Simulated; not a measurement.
# A computed series for ZrS2: response to strain

Consider ZrS2 in the CdI2 type structure (space group P-3m1, No. 164; layered, stacked along the Cartesian z axis).

```
CELL_PARAMETERS angstrom
      3.63482     0.00000     0.00000
     -1.81741     3.14785     0.00000
      0.00000     0.00000     5.71966
ATOMIC_POSITIONS crystal
  Zr 0.00000 0.00000 0.00000
  S  0.33333 0.66667 0.25534
  S  0.66667 0.33333 0.74466
```

Cartesian axes are those of the cell as printed.

Strains are applied to the cell and any free atomic positions relax; under biaxial strain the out-of-plane vector relaxes too.

Level of theory: PBE-D3(BJ), spin-orbit coupling left out.

Notes on the quantities. pressure: mean of the normal stresses, compression positive.

| change | volume per atom | pressure | smallest direct gap |
|---|---|---|---|
| base | 21.81 Å³ | 0.00 GPa | 1.41 eV |
| biaxial strain −0.84 %, plane normal [001], relaxed out of plane | 21.52 Å³ | 0.92 GPa | 1.46 eV |
| biaxial strain +2.31 %, plane normal [001], relaxed out of plane | 22.61 Å³ | -2.26 GPa | 1.27 eV |
| uniaxial strain ε_xx = −0.33 % | 21.74 Å³ | 0.19 GPa | 1.40 eV |
| uniaxial strain ε_yy = −2.11 % | 21.35 Å³ | 1.29 GPa | 1.37 eV |

No phonon test of stability was made.
